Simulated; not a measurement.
## Sr: energy against volume

Sr (fcc, Fm-3m, 51.935 Å³/atom at rest, cube axes along x, y and z) under an equal strain ε along all three axes. PBEsol in a plane-wave DFT program (PAW, default set), 420 eV, 14×14×14 Γ-centred mesh, Fermi-Dirac smearing 0.05 eV; ions are relaxed within the symmetry of each cell.

Here V stands for volume and E for E less E0.

| volume (Å³/atom) | E less E0 (meV/atom) | pressure (GPa) |
|---|---|---|
| 48.881 | 6.70 | 0.83 |
| 49.633 | 3.55 | 0.61 |
| 50.392 | 1.41 | 0.39 |
| 51.160 | 0.24 | 0.19 |
| 51.935 | 0.00 | 0.00 |
| 52.718 | 0.64 | -0.18 |
| 53.509 | 2.14 | -0.35 |
| 54.307 | 4.45 | -0.51 |
| 55.114 | 7.54 | -0.66 |
| 56.751 | ? | ? |

Fit E of the 9 rows that show it with the third-order Birch-Murnaghan form, a cubic in V^(-2/3). With u = V^(-2/3) - 0.0719, the rows have u = 0.0029009, 0.0021434, 0.0013980, 0.0006626, -0.0000611, -0.0007742, -0.0014769, -0.0021684, -0.0028508. Least squares gives E = -0.017 - 183.9·u + 863560·u² - 660261·u³. Residuals (row less fit): 0.000, 0.000, -0.002, 0.000, 0.003, -0.003, 0.000, 0.001, -0.001; standard error 0.002 (degrees of freedom: 5). Its minimum lies at u = 0.0001065, so V0 = (0.0720065)^(-3/2) = 51.75. There d²E/du² = 1727000, so B0 = (4/9) × 51.75^(-7/3) × 1727000 × 0.160218 = 12.3 GPa (the last factor turns the table's units into GPa).

**Question.** Predict the withheld E at V = 56.751 from the fit, and compare with the calculation.

**Answer.** u = -0.0041851, so E = -0.017 - 183.9 × (-0.0041851) + 863560 × (-0.0041851)² - 660261 × (-0.0041851)³ = 15.926 meV/atom. The calculation gives 15.98 meV/atom, 0.054 meV/atom above the prediction (0.3 % of the range of E in the table). The row lies outside the fitted rows, so this is an extrapolation. The fitted rows scatter only by rounding.

In a metal these values are sensitive to mesh and smearing; energies are taken to zero smearing, stresses follow the free energy. Other structures, which can take over under pressure, weren't tried. Rows are the converged runs of the series near zero and its far end; series whose fitted rows scatter by over a few per cent of the range, as at a crossing or softening among them, aren't shown in this form.
